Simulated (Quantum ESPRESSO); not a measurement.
## Short convergence ladders for the (100) slab of LaAs (cut from a parent of space group no. 225; 4 atoms in the cell)

```xyz
4
Lattice="4.4047 0.0000 0.0000 0.0000 4.4047 0.0000 0.0000 0.0000 17.1146" Properties=species:S:1:pos:R:3 pbc="T T T"
As     0.0000     0.0000     7.0000
As    -2.2023     2.2023    10.1146
La     0.0000     0.0000    10.1146
La    -2.2023     2.2023     7.0000
```

Base method: LDA (PZ), GBRV 1.5 ultrasoft (LDA) pseudopotentials (plane waves; Quantum ESPRESSO 7.5).

Base settings: ecutwfc = 40 Ry; ecutrho = 200 Ry; occupations = smearing; smearing = gauss; degauss = 0.0073499 Ry; potentials = {As: as_lda_v1.uspp.F.UPF, La: la_lda_v1.uspp.F.UPF}; K_POINTS = automatic 5 5 1 0 0 0; conv_thr = 1e-10 Ry; mixing_beta = 0.4.

The count of work is k-points × plane waves × bands × iterations; it is no time. 

**The vacuum**

The mesh stays at the base's, so the ladder's end is converged at best in this setting alone.

Only quantities that move along the ladder and can be compared are tabulated.

| vacuum between outermost atoms (Å) | free energy less the last step's (meV/atom) | largest difference of a force vector from the last step's (eV/Å) | count of work / last |
|---|---|---|---|
| 3.0 | 324.79 | 0.639 | 0.14 |
| 5.0 | 75.16 | 0.201 | 0.27 |
| 7.0 | 11.91 | 0.058 | 0.21 |
| 14.0 | 0.02 | 0.000 | 0.36 |
| 30.0 | 0.00 | 0.000 | 1.0 |

Smallest vacuum between outermost atoms (Å) that holds the free energy within 0.5 meV/atom of the last step, with all finer ones: 14.0, at 0.36 of the last step's count of work; the step before is off by 12 meV/atom.

Smallest vacuum between outermost atoms (Å) that holds the forces within 0.005 eV/Å of the last step, with all finer ones: 14.0, at 0.36 of the last step's count of work; the step before is off by 0.058 eV/Å.

**The k-point mesh**

Only quantities that move along the ladder and can be compared are tabulated.

```csv
K_POINTS,free energy less the last step's (meV/atom),largest difference of a force vector from the last step's (eV/Å),count of work / last
automatic 2 2 1 0 0 0,226.74,0.398,0.034
automatic 4 4 1 0 0 0,11.52,0.038,0.10
automatic 5 5 1 0 0 0,4.45,0.020,0.061
automatic 7 7 1 0 0 0,0.97,0.009,0.11
automatic 27 27 1 0 0 0,0.00,0.000,1.0
```

Coarsest K_POINTS that holds the free energy within 2 meV/atom of the last step, with all finer ones: automatic 7 7 1 0 0 0, at 0.11 of the last step's count of work; the step before is off by 4.5 meV/atom.

Coarsest K_POINTS that holds the forces within 0.01 eV/Å: not settled: the last two steps still differ by 0.009 eV/Å, over half the tolerance, so the ladder does not show it.

**The plane-wave cutoff**

Moved along: ecutrho.

The mesh stays at the base's, so the ladder's end is converged at best in this setting alone.

Only quantities that move along the ladder and can be compared are tabulated.

| ecutwfc | free energy less the last step's (meV/atom) | largest difference of a force vector from the last step's (eV/Å) | count of work / last |
|---|---|---|---|
| 20 Ry | 36.34 | 0.011 | 0.096 |
| 28 Ry | 5.56 | 0.001 | 0.18 |
| 40 Ry | 1.97 | 0.001 | 0.27 |
| 80 Ry | 0.00 | 0.000 | 1.0 |

Coarsest ecutwfc that holds the free energy within 5 meV/atom of the last step, with all finer ones: 40 Ry, at 0.27 of the last step's count of work; the step before is off by 5.6 meV/atom.

Coarsest ecutwfc that holds the forces within 0.005 eV/Å of the last step, with all finer ones: 28 Ry, at 0.18 of the last step's count of work; the step before is off by 0.011 eV/Å.

On the base run: the starting cell comes from a database of computed structures (which also holds hypothetical and non-ambient phases and stackings), without a prior relaxation at this level. The slab is cut from that crystal, and its faces are unrelaxed. Its lattice was rescaled by up to half a per cent. Spin polarisation is off, though cut faces can carry moments; the slab shows no gap.
